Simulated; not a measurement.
Take NaF in the rock salt structure (space group Fm-3m, No. 225; a = 4.701 Å) as the base. Axes: x, y, z lie along the cube axes.

Level of theory: PBE (PAW, spin-orbit coupling left out).

One thing is altered: uniaxial strain ε_zz = −3.00 %, all other strain components held at zero; the atoms relax in the strained cell.

Task: Predict the stress tensor and what it implies for the stiffness.

Result: Stress of the strained cell less that of the base (GPa, compression positive):
```
   0.71    0.00    0.00
   0.00    0.71    0.00
   0.00    0.00    3.31
```

Then −Δσ_ii/ε with ε = -0.0300 gives secant stiffness values (nonlinear terms included at this strain): C33 ≈ 110 GPa, C13 ≈ 24 GPa and C23 ≈ 24 GPa.

No phonon test of stability was made.
